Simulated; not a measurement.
MgSe under load (space group Fm-3m), r2SCAN with spin-orbit coupling, rigid bands run with an electronic-structure code. Condition of this run: hydrostatic pressure -2 GPa (the target of the relaxation). Band gap 2.29 eV, N_c = 1.40e19 cm⁻³ and N_v = 5.55e19 cm⁻³ at 300 K, conductivity masses of 0.308 mₑ (electrons) and 1.01 mₑ (holes). Take k_BT = 0.02585 eV.

Question: What thermal injection velocity √(2k_BT/πm) limits a ballistic channel?

Answer: 9.69e6 cm/s for electrons and 5.35e6 cm/s for holes, a ratio of √(m_h/m_e) = 1.81, for dilute carriers.

Question: A film of it is 2 nm thick. Estimate the confinement energies in an infinite well.

Answer: ħ²π²/(2m t²) = 0.376 eV·nm²/(m/mₑ × t²) gives 305 meV for electrons and 93.1 meV for holes, so the gap would widen to about 2.69 eV. Finite barriers and nonparabolic bands lower this, and with several valleys or bands the heaviest mass along the normal sets the lowest level, not this average.

Question: Find the intrinsic carrier density and the intrinsic Fermi level.

Answer: n_i = √(N_c N_v) exp(−E_g/2k_BT) = 2.79e19 × exp(−44.29) = 1.6e0 cm⁻³. The level lies (k_BT/2) ln(N_v/N_c) = 18 meV from mid-gap (positive towards the conduction band). Each 0.1 eV added to the gap lowers n_i by a factor of 6.9.

Rigid bands with the computed gap; masses take one relaxation time for all states.
